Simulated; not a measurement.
Start of a relaxation of a bare Ti wire along [11-20], 19 atoms a period:

```
CELL_PARAMETERS angstrom
     21.50000     0.00000     0.00000
      0.00000    20.50000     0.00000
      0.00000     0.00000     2.93000
ATOMIC_POSITIONS crystal
  Ti 0.26396 0.50000 0.00000
  Ti 0.34264 0.38659 0.00000
  Ti 0.34264 0.61341 0.00000
  Ti 0.38198 0.27317 0.50000
  Ti 0.38198 0.50000 0.50000
  Ti 0.38198 0.72683 0.50000
  Ti 0.46066 0.38659 0.50000
  Ti 0.46066 0.61341 0.50000
  Ti 0.50000 0.27317 0.00000
  Ti 0.50000 0.50000 0.00000
  Ti 0.50000 0.72683 0.00000
  Ti 0.57868 0.38659 0.00000
  Ti 0.57868 0.61341 0.00000
  Ti 0.61802 0.27317 0.50000
  Ti 0.61802 0.50000 0.50000
  Ti 0.61802 0.72683 0.50000
  Ti 0.69670 0.38659 0.50000
  Ti 0.69670 0.61341 0.50000
  Ti 0.73604 0.50000 0.00000
```

Method: PBE (plane waves to 420 eV, PAW). Mesh 1×1×22. No spin polarisation, so a magnetic state wasn't tested. Periodic along z alone, with about 11 Å of vacuum beside it. An idealised model, cut from the bulk lattice. Fermi–Dirac width 0.05 eV. Atoms and the period are free.

**Question.** What does it relax into, and how much energy is released?

**Answer.** The free energy falls by 0.907 eV a period.

```
CELL_PARAMETERS angstrom
     21.50000     0.00000     0.00000
      0.00000    20.50000     0.00000
      0.00000     0.00000     2.82651
ATOMIC_POSITIONS crystal
  Ti 0.27619 0.50000 0.00000
  Ti 0.34173 0.38308 0.00000
  Ti 0.34173 0.61692 0.00000
  Ti 0.38489 0.27652 0.50000
  Ti 0.38217 0.50000 0.50000
  Ti 0.38489 0.72348 0.50000
  Ti 0.45669 0.38284 0.50000
  Ti 0.45669 0.61716 0.50000
  Ti 0.50312 0.27445 0.00000
  Ti 0.50332 0.50000 0.00000
  Ti 0.50312 0.72555 0.00000
  Ti 0.57764 0.38519 0.00000
  Ti 0.57764 0.61481 0.00000
  Ti 0.61326 0.27558 0.50000
  Ti 0.62749 0.50000 0.50000
  Ti 0.61326 0.72442 0.50000
  Ti 0.68974 0.38506 0.50000
  Ti 0.68974 0.61494 0.50000
  Ti 0.73404 0.50000 0.00000
```
